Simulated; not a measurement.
Defect migration in KCl (Fm-3m): interstitial Li, charge state +1. The step: several atoms move together, Li the farthest; the atom moves 3.19 Å along (0.00, -0.50, 0.00) of the unit cell; the moving atom starts with neighbours 4 Cl at 2.39 Å and ends with 4 Cl at 2.39 Å. DFT values are from the program (plane-wave PAW, 420 eV unless said) in a cell of 64 host sites, spin-restricted, static, with no finite-size correction. The charge state is imposed; whether it is stable for some Fermi level was not computed. Sites that were not tried may lie lower. For the PBE band: the saddle point's order was not checked, and it lies on a symmetry element of the cell, where a band can be held.

| Level | Forward barrier (eV) | Cost of the band or of the saddle's single point |
|---|---|---|
| CHGNet universal potential (has no charge state), its own band | 0.75 | - |
| PBE, the Γ point alone, band relaxed | 0.82 | around 7 core-minutes (rough) |
| PBE, a 2×2×2 k-point mesh shifted by half a step, same geometries | 0.82 | about 2.6 core-minutes (a rough figure) |

The program is a code for electronic structure.
